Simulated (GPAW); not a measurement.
GPAW 25.7.0, DFT, PBE, plane waves, PAW datasets of gpaw-data 1.0.1: RbCl (from the phase in space group 221, mp-23299), 2 atoms. Basis and mesh were picked for this test and aren't claimed converged.

```json
{
  "cell": "3.94, 3.94, 3.94 Å; 90, 90, 90°",
  "task": "scf",
  "mode.name": "pw",
  "mode.ecut": "350 eV",
  "xc": "PBE",
  "k mesh": "4×4×4",
  "kpts.gamma": "true",
  "occupations.name": "fermi-dirac",
  "occupations.width": "0.001 eV",
  "convergence.density (electrons an electron)": "1e-05",
  "maxiter": "150",
  "parallel.kpt": "2",
  "parallel.band": "1",
  "parallel.domain": "1",
  "parallel.sl_auto": "false",
  "parallel.augment_grids": "true",
  "mixer.backend": "pulay (default)",
  "mixer.method": "separate (default)",
  "mixer.beta": "0.05 (default)",
  "mixer.nmaxold": "5 (default)",
  "mixer.weight": "50 (default)",
  "convergence.eigenstates (eV² an electron)": "4e-08 (default)",
  "convergence.energy (eV an electron)": "0.0005 (default)",
  "k-points after symmetry (base settings)": "10",
  "bands (base settings)": "9",
  "electrons (base settings)": "16",
  "plane waves (base settings)": "925",
  "coarse grid (base settings)": "18*18*18",
  "symmetry operations (base settings)": "48"
}
```

One run each.

All on 2 ranks. Base settings, kept where nothing else is said: eigensolver.name = dav (default), eigensolver.niter = 2 (default) (basis, eigensolver.blocksize not set). The settings tried:
- eigensolver.niter = 4
- basis = dzp
- eigensolver.name = rmm-diis, eigensolver.niter = 1
- eigensolver.name = rmm-diis, eigensolver.niter = 5
- eigensolver.name = cg, eigensolver.niter = 4
- the base settings
- eigensolver.name = rmm-diis, eigensolver.niter = 3 (default), eigensolver.blocksize = 32
- eigensolver.name = cg
- eigensolver.niter = 3

**Question.** Name the extremes by SCF iterations: fewest, most, and any that don't converge.

**Answer.** Fewest SCF iterations, with those close behind: eigensolver.name = rmm-diis, eigensolver.niter = 5 (15); eigensolver.niter = 4 (18). Most among those that reach the base run's result: eigensolver.name = cg (27); basis = dzp (26); eigensolver.name = cg, eigensolver.niter = 4 (25); eigensolver.name = rmm-diis, eigensolver.niter = 1 (25); the base settings (24). All converged.

```tsv
setting	SCF iterations	end
eigensolver.name = rmm-diis, eigensolver.niter = 5	15	converged
eigensolver.niter = 4	18	converged
eigensolver.niter = 3	22	converged
eigensolver.name = rmm-diis, eigensolver.niter = 3 (default), eigensolver.blocksize = 32	22	converged
the base settings	24	converged
eigensolver.name = rmm-diis, eigensolver.niter = 1	25	converged
eigensolver.name = cg, eigensolver.niter = 4	25	converged
basis = dzp	26	converged
eigensolver.name = cg	27	converged
```

An iteration's cost differs between solvers, so these counts don't give the time.
